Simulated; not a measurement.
Take a 16-atom supercell of GeSe in the GeS type structure (space group Pnma, No. 62; a = 10.961 Å, b = 3.876 Å, c = 4.432 Å; layered, stacked along the Cartesian x axis) at its relaxed geometry as the base.

(Cell as relaxed with PBE-D3(BJ).)

Levels (PAW): PBE-D3(BJ) (420 eV, scalar-relativistic without spin-orbit coupling); r2SCAN+rVV10 (500 eV, no SOC).

Each level relaxes its own structure.

One thing is altered: one Ge atom is replaced by Cd, atoms relaxed at fixed cell, starting from a slightly rattled geometry.

```csv
quantity,PBE-D3(BJ),r2SCAN+rVV10
largest displacement of a host atom from its site in the perfect cell,0.22 Å,…
pressure,0.5 GPa,…
```

Q: Given the PBE-D3(BJ) results, estimate those of r2SCAN+rVV10.

A: 
- largest displacement of a host atom from its site in the perfect cell, r2SCAN+rVV10: 0.16 Å
- pressure, r2SCAN+rVV10: 0.0 GPa

PBE-D3(BJ)'s largest displacement of a host atom from its site in the perfect cell lies 0.06 Å above r2SCAN+rVV10's; PBE-D3(BJ)'s pressure lies 0.5 GPa above r2SCAN+rVV10's. Neither level is exact; r2SCAN+rVV10 is the comparison here, not a measurement.

The magnetic state is the one reached from the starting moments; the real material's order can differ, and small cells can't hold many antiferromagnetic ones. The cell is small, so the values are those of an ordered compound at a high defect concentration; dilute-limit values will differ. Starting moments died away, wholly or in part, for Cd on a Ge site; another magnetic solution may exist. The program warned that a D3 coordination switch lies within reach, so dispersion energies are less smooth here.
